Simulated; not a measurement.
Consider a (001) superlattice of 6 double layers of AlSb and 6 of MgTe (both in the zinc blende type), in-plane lattice that of AlSb; at each interface one plane holds the two anions half and half, in a 2x1 pattern; the cell holds Te12Sb12Al12Mg12 (MgTe held in this type, which need not be the stable form).

Computed with PBE (plane waves to 420 eV, PAW). No spin–orbit coupling; with elements this heavy it can move edges by tenths of an eV. Its k-point mesh 3×6×1, Fermi–Dirac width 0.01 eV.

**Question.** Predict its period and gap.

**Answer.** 
- period: 39.27 Å
- in-plane lattice vector: 8.807 Å
- PBE gap of the superlattice over the mesh and listed points off it: 0.65 eV
